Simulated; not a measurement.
Base system: Mg$_{2}$Ge in the anti-fluorite structure (space group Fm-3m, No. 225).

```
CELL_PARAMETERS angstrom
      0.00000     3.18361     3.18361
      3.18361     0.00000     3.18361
      3.18361     3.18361     0.00000
ATOMIC_POSITIONS crystal
  Ge 0.00000 0.00000 0.00000
  Mg 0.25000 0.25000 0.25000
  Mg 0.75000 0.75000 0.75000
```

Cartesian axes are those of the cell as printed.

The values are results of r2SCAN (PAW; 500 eV plane waves; no SOC), not measurements.

Strains are applied to the cell and any free atomic positions relax; under biaxial strain the out-of-plane vector relaxes too; under stress the whole cell relaxes.

One change was made to it. Results:

| quantity | base | after |
|---|---|---|
| energy relative to the base (free energy F) | 0 meV/atom | +42 meV/atom |
| electron mass | 0.53 mₑ along k, 0.19 mₑ across (at X) | 0.22 mₑ along x, 0.50 mₑ along y, 0.19 mₑ along z (at X) |

### Question
Which of these changes matches the shifts?
A) isotropic strain −5.76 %
B) uniaxial stress, 8 GPa tension along x
C) biaxial strain +0.69 %, plane normal [001], relaxed out of plane
D) uniaxial strain ε_zz = +0.44 %
E) uniaxial stress, 1 GPa tension along z

### Answer
B, uniaxial stress, 8 GPa tension along x. For comparison, the energy relative to the base in the other runs: uniaxial stress, 1 GPa tension along z gives +0.6 meV/atom; biaxial strain +0.69 %, plane normal [001], relaxed out of plane gives +0.9 meV/atom; isotropic strain −5.76 % gives +133 meV/atom; uniaxial strain ε_zz = +0.44 % gives +0.2 meV/atom.

The levels and masses belong to the bands next to the band gap. Masses are band curvatures over ±0.01 Å⁻¹ around the edge. Along k means along the line from Γ to the band edge. Stability under load was not tested beyond the relaxation.
